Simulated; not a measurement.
Start of a relaxation of (GaP)6/(InP)6 zinc blende (001) superlattice on GaP -1.0%:

```yaml
crystal:
  lattice:
    - [3.85495, 0.00000, 0.00000]
    - [0.00000, 3.85495, 0.00000]
    - [0.00000, 0.00000, 35.55356]
  atoms:
    - { symbol: Ga, position: [0.00000, 0.00000, 0.00000] }
    - { symbol: P, position: [0.50000, 0.00000, 0.03898] }
    - { symbol: Ga, position: [0.50000, 0.50000, 0.07796] }
    - { symbol: P, position: [0.00000, 0.50000, 0.11694] }
    - { symbol: Ga, position: [0.00000, 0.00000, 0.15592] }
    - { symbol: P, position: [0.50000, 0.00000, 0.19490] }
    - { symbol: Ga, position: [0.50000, 0.50000, 0.23388] }
    - { symbol: P, position: [0.00000, 0.50000, 0.27286] }
    - { symbol: Ga, position: [0.00000, 0.00000, 0.31184] }
    - { symbol: P, position: [0.50000, 0.00000, 0.35082] }
    - { symbol: Ga, position: [0.50000, 0.50000, 0.38980] }
    - { symbol: P, position: [0.00000, 0.50000, 0.42878] }
    - { symbol: In, position: [0.00000, 0.00000, 0.47313] }
    - { symbol: P, position: [0.50000, 0.00000, 0.51748] }
    - { symbol: In, position: [0.50000, 0.50000, 0.56184] }
    - { symbol: P, position: [0.00000, 0.50000, 0.60619] }
    - { symbol: In, position: [0.00000, 0.00000, 0.65054] }
    - { symbol: P, position: [0.50000, 0.00000, 0.69490] }
    - { symbol: In, position: [0.50000, 0.50000, 0.73925] }
    - { symbol: P, position: [0.00000, 0.50000, 0.78361] }
    - { symbol: In, position: [0.00000, 0.00000, 0.82796] }
    - { symbol: P, position: [0.50000, 0.00000, 0.87231] }
    - { symbol: In, position: [0.50000, 0.50000, 0.91667] }
    - { symbol: P, position: [0.00000, 0.50000, 0.96102] }
```

Computed with PBE (plane waves to 420 eV, PAW). Spin–orbit coupling is left out. Its k-point mesh 6×6×1, Fermi–Dirac width 0.01 eV.

Held fixed: cell quantities a, b, angles; free forces relaxed under 0.02 eV/Å.

### Question
What does it relax into, and how much energy is released?

### Answer
The energy falls by 0.091 eV, and the end has space group P-4m2, which the start had and the run cannot lower.

```yaml
crystal:
  lattice:
    - [3.85495, 0.00000, 0.00000]
    - [0.00000, 3.85495, 0.00000]
    - [0.00000, 0.00000, 36.04872]
  atoms:
    - { symbol: Ga, position: [0.00000, 0.00000, 0.00248] }
    - { symbol: P, position: [0.50000, 0.00000, 0.04101] }
    - { symbol: Ga, position: [0.50000, 0.50000, 0.07949] }
    - { symbol: P, position: [0.00000, 0.50000, 0.11796] }
    - { symbol: Ga, position: [0.00000, 0.00000, 0.15643] }
    - { symbol: P, position: [0.50000, 0.00000, 0.19490] }
    - { symbol: Ga, position: [0.50000, 0.50000, 0.23337] }
    - { symbol: P, position: [0.00000, 0.50000, 0.27183] }
    - { symbol: Ga, position: [0.00000, 0.00000, 0.31031] }
    - { symbol: P, position: [0.50000, 0.00000, 0.34879] }
    - { symbol: Ga, position: [0.50000, 0.50000, 0.38731] }
    - { symbol: P, position: [0.00000, 0.50000, 0.42541] }
    - { symbol: In, position: [0.00000, 0.00000, 0.47065] }
    - { symbol: P, position: [0.50000, 0.00000, 0.51545] }
    - { symbol: In, position: [0.50000, 0.50000, 0.56031] }
    - { symbol: P, position: [0.00000, 0.50000, 0.60517] }
    - { symbol: In, position: [0.00000, 0.00000, 0.65003] }
    - { symbol: P, position: [0.50000, 0.00000, 0.69490] }
    - { symbol: In, position: [0.50000, 0.50000, 0.73976] }
    - { symbol: P, position: [0.00000, 0.50000, 0.78463] }
    - { symbol: In, position: [0.00000, 0.00000, 0.82949] }
    - { symbol: P, position: [0.50000, 0.00000, 0.87435] }
    - { symbol: In, position: [0.50000, 0.50000, 0.91915] }
    - { symbol: P, position: [0.00000, 0.50000, 0.96439] }
```
